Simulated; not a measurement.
# O on the 1x1 (101) surface of tetragonal ZrO2 (a metastable polymorph) (cut with top plane O), one in a 2x1 cell, started at the site 'top Zr'

The numbers are results of HSE06, at the PBE geometry and the start's symmetry (plane waves to 420 eV, PAW), not measurements.

Model: 37-atom slab, 7.6 Å thick at the start under the adsorbate (thin: gaps and levels are the slab's own), 2x3x1 mesh, Fermi-Dirac 0.01 eV, dipole correction, single point; on the structure that PBE left under its start's symmetry; spin-polarised, ending with about 2.0 μB a cell; orders that need a larger cell were not tried, no spin-orbit, no U, no dispersion correction. The program's check for a lower electronic state was not made.

```json
{
  "adsorption energy against ½ O2(g) at the same level": "2.13 eV",
  "change_of_the_step_from_the_bottom_to_the_top_vacuum_level_against_the_clean_slab": "0.37 eV",
  "height of the binding atom over the mean of the host atoms within 0.3 Å of the top one": "1.512 Å",
  "magnetic_moment_of_the_cell": "2.00 μB",
  "nearest_host_atoms_of_the_binding_atom": "Zr at 2.11 Å, O at 2.27 Å, O at 2.71 Å"
}
```

A negative adsorption energy means that the adsorbate is more stable on the surface than in its reference.
